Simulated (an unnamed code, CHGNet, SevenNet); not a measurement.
Lattice constant a of TaS2 (P6₃/mmc, No. 194, 6 atoms in the cell; start mp-1072086; hypothetical stacking of trigonal-prismatic layers with sulfur directly atop sulfur across the gap, not the measured 2H phase) at several levels of theory

No measured value is used here.

| level (code) | value (Å) |
|---|---|
| CHGNet 0.3.0 | 3.338 |
| SevenNet-0 | 3.348 |
| LDA (unnamed code) | 3.271 |
| PBE (unnamed code) | … |
| PBEsol (unnamed code) | 3.296 |

Question: Some entries are withheld; supply them.

Answer: 
- PBE (unnamed code), value (Å): 3.341

Density-functional levels without +SOC have no spin–orbit coupling. CHGNet 0.3.0, SevenNet-0: the cell has another shape than the first-principles one, perhaps another minimum in the same group. CHGNet 0.3.0, SevenNet-0, LDA, PBE, PBEsol: the relaxation could not lower the start's symmetry, so the cell can be a saddle point above a distorted one. The unnamed code's density-functional and Hartree–Fock values are scalar-relativistic unless marked +SOC, with PAW data made under PBE.

Machine-learned potentials (CHGNet 0.3.0, SevenNet-0) are trained on DFT data: a solid inside that data is no test of them.

A start named mp-… is a Materials Project structure, which need not be a measured phase.
